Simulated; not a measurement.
Unnamed-code run on a (111) slab of ZrO2 (cut from a parent of space group no. 225; 9 atoms in the cell): self-consistent single point.

Computed with PBE (plane waves, PAW; the unnamed code).

```yaml
crystal:
  lattice:
    - [3.61717, 0.00000, 0.00000]
    - [1.80859, 3.13256, 0.00000]
    - [0.00000, 0.00000, 21.38348]
  atoms:
    - { symbol: O, position: [0.33333, 0.33333, 0.32736] }
    - { symbol: O, position: [0.00000, 0.00000, 0.39641] }
    - { symbol: O, position: [0.66667, 0.66667, 0.46547] }
    - { symbol: O, position: [0.33333, 0.33333, 0.53453] }
    - { symbol: O, position: [0.00000, 0.00000, 0.60359] }
    - { symbol: O, position: [0.66667, 0.66667, 0.67264] }
    - { symbol: Zr, position: [0.66667, 0.66667, 0.36188] }
    - { symbol: Zr, position: [0.00000, 0.00000, 0.50000] }
    - { symbol: Zr, position: [0.33333, 0.33333, 0.63811] }
```

Reference input (self-consistent single point, DFT, PBE, plane waves, default PAW files): basis.ecutwfc = 420 eV; kpoints.mp_grid.grid = 7 7 1; hamiltonian.xc = pbe; hamiltonian.pseudopotentials = {kind: paw} (the program's default PAW files); scf.occupations.method = fermi_dirac; scf.occupations.width = 0.01 eV. This run's input differs from it in these lines:

Unnamed-code input:
```diff
@@ -16,3 +16,3 @@
 basis:
-  ecutwfc: 420.0
+  ecutwfc: 840.0
 kpoints:
```

Output (repeated stretches shortened):

```
SCF iter   1: F=—  HF=-15970.261393 eV  |F-HF|=—  |Δ(HF+E_count)|=         —  Δρ=3.25e-3  dr2=7.07e-2  ethr=1.77e-3  ⟨swp⟩=8.0  Hψ=1657  notcnv=0
all-band conjugate gradients solve this SCF's bands
preconditioner: auto → Resta (q_TF=auto, 2.229 Å⁻¹)
SCF iter   2: F=—  HF=-15970.250923 eV  |F-HF|=—  |Δ(HF+E_count)|=   1.05e-2  Δρ=3.04e-3  dr2=1.84e-2  ethr=9.82e-5  ⟨swp⟩=3.6  Hψ=679  notcnv=0  defer=8
   [... lines left out ...]
SCF iter   5: F=—  HF=-15970.247694 eV  |F-HF|=—  |Δ(HF+E_count)|=   1.05e-4  Δρ=1.29e-4  dr2=3.12e-5  ethr=4.71e-7  ⟨swp⟩=2.9  Hψ=660  notcnv=0  defer=8
SCF iter   6: F=—  HF=-15970.247755 eV  |F-HF|=—  |Δ(HF+E_count)|=   6.08e-5  Δρ=5.83e-5  dr2=5.36e-6  ethr=4.34e-8  ⟨swp⟩=3.0  Hψ=752  notcnv=0  defer=8
SCF iter   7: F=—  HF=-15970.247756 eV  |F-HF|=—  |Δ(HF+E_count)|=   9.10e-7  Δρ=1.24e-5  dr2=2.05e-7  ethr=7.45e-9  ⟨swp⟩=2.1  Hψ=531  notcnv=0  defer=8
SCF iter   8: F=-15970.247756 eV  HF=-15970.247756 eV  |F-HF|=1.14e-9  |Δ(HF+E_count)|=   5.54e-7  Δρ=3.18e-6  dr2=2.24e-8  ethr=1.39e-10  ⟨swp⟩=14.2  Hψ=1630  notcnv=0
SCF 1 converged in 8 iterations: F = -15970.247756 eV  dr2 = 2.24e-8
Free energy (F): -15970.247756 eV
Internal energy: -15970.247756 eV  (E = F + TS)
E sigma→0 (E₀):  -15970.247756 eV
Fermi energy:    2.877369 eV
--- Forces (eV/Å), atoms counted from 1 ---
  atom   1  O     -0.00000000    -0.00000000    -0.56025165
  atom   2  O     -0.00000000     0.00000000     0.30704348
  atom   3  O      0.00000000    -0.00000000    -0.39437075
  atom   4  O     -0.00000000     0.00000000     0.39437075
  atom   5  O      0.00000000    -0.00000000    -0.30704348
  atom   6  O      0.00000000     0.00000000     0.56025165
  atom   7  Zr    -0.00000000     0.00000000     0.85661704
  atom   8  Zr     0.00000000     0.00000000     0.00000000
  atom   9  Zr     0.00000000    -0.00000000    -0.85661704
--- Stress (GPa, compression-positive) ---
       -4.756180      -0.000000       0.000000
       -0.000000      -4.756180      -0.000000
        0.000000      -0.000000      -1.125248
  P = ⅓ Tr σ = -3.5459 GPa (-35.459 kbar)
  The stress holds the Pulay correction. Without it, at fixed plane waves, as pw.x and ABINIT print it: P = -3.5539 GPa
```

The run converged in 8 iterations. Against the reference run the free energy falls by 4.3 meV/atom, the largest force moves little (0.856 to 0.857 eV/Å) and the gap on the mesh stays at 3.618 eV.

The starting cell has typed, rounded lattice constants, without a prior relaxation at this level. The slab is cut from that crystal, and its faces are unrelaxed. Its lattice was rescaled by up to half a per cent. Spin polarisation is off, though cut faces can carry moments; a gap of a slab can lie between surface states.
